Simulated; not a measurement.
Computed with PBE (plane waves to 420 eV, PAW).

Planar average of the electrostatic potential across the slab, in eV from the highest filled level, for the (113) surface of silicon (in the relaxation like top atoms buckled by 0.5 Å), 1 pair of surface atoms bonded, NH2 on every dangling bond (bottom of the slab: built like the top, H on every dangling bond, free):

```csv
z (Å),V (eV)
3.87,4.82
4.17,4.82
4.47,4.82
4.76,4.82
5.06,4.82
5.36,4.82
5.66,4.82
5.96,4.82
6.25,4.81
6.55,4.81
6.85,4.79
7.15,4.75
7.44,4.63
7.74,4.35
8.04,3.54
8.34,2.24
8.64,1.68
8.93,0.37
9.23,-2.88
9.53,-5.85
9.83,-6.46
10.12,-4.76
10.42,-3.10
10.72,-3.64
11.02,-5.61
11.32,-6.39
11.61,-5.05
11.91,-3.02
12.21,-2.63
12.51,-4.34
12.80,-6.16
13.10,-5.99
13.40,-4.04
13.70,-2.56
14.00,-3.24
14.29,-5.35
14.59,-6.35
14.89,-5.17
15.19,-3.08
15.48,-2.62
15.78,-4.21
16.08,-6.12
16.38,-6.10
16.68,-4.19
16.97,-2.62
17.27,-3.11
17.57,-5.19
17.87,-6.34
18.16,-5.32
18.46,-3.22
18.76,-2.57
19.06,-4.08
19.36,-6.03
19.65,-6.16
19.95,-4.31
20.25,-2.63
20.55,-3.05
20.84,-5.05
21.14,-6.33
21.44,-5.49
21.74,-3.50
22.04,-2.94
22.33,-4.70
22.63,-6.60
22.93,-6.23
23.23,-3.44
23.52,-0.46
23.82,-0.46
24.12,-2.96
24.42,-4.17
24.72,-2.04
25.01,0.65
25.31,2.23
25.61,3.12
25.91,3.45
26.20,3.57
26.50,3.61
26.80,3.63
27.10,3.64
27.40,3.64
27.69,3.64
27.99,3.64
28.29,3.64
28.59,3.64
28.88,3.64
29.18,3.64
29.48,3.64
```

Slab: 52 atoms, 17.4 Å thick at the start with caps and adatoms; k 4x5x1, smearing 0.025 eV, dipole-corrected; 4 atoms held, the rest relaxed; no symmetry held; no spin, no spin-orbit, no U. It is one candidate, not shown to be the stable structure of the face.

Task: The surface cell has an area of 49.62 Å². What dipole along the normal does the step between the two vacuum levels imply?

Result: the top vacuum level lies 1.17 eV below the bottom one; p = −ε₀ A ΔV (ε₀ = 0.005526 e/(V·Å)) gives 0.32 e·Å a cell.
